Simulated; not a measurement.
A free linear chain of Re atoms, stretched and compressed along its axis from its relaxed period of 4.486 Å, which holds two evenly spaced atoms, with the atoms relaxed at each length.

All values below come from PBE (plane waves to 420 eV, PAW). Mesh 1×1×70. Collinear spin, started with parallel moments, which vanish. Isolated but for its images some 11 Å away. A hypothetical model. Only distortions within the start's symmetry and period were free. Pairing along the axis, which can open a gap, is among the distortions not tried. Values not marked SOC lack spin–orbit coupling. Buckling under compression is shut out by symmetry and the short period. Energies are free energies at a Fermi–Dirac width of 0.02 eV, from the unstrained cell.

```tsv
strain (%)	energy (meV a period)	axial force (nN)
-3.0	+131	-3.27
-1.5	+33	-1.54
0.0	0	0.00
+1.5	+26	+1.18
+3.0	+100	+2.33
```

The slope of the force at zero strain is 91 nN.
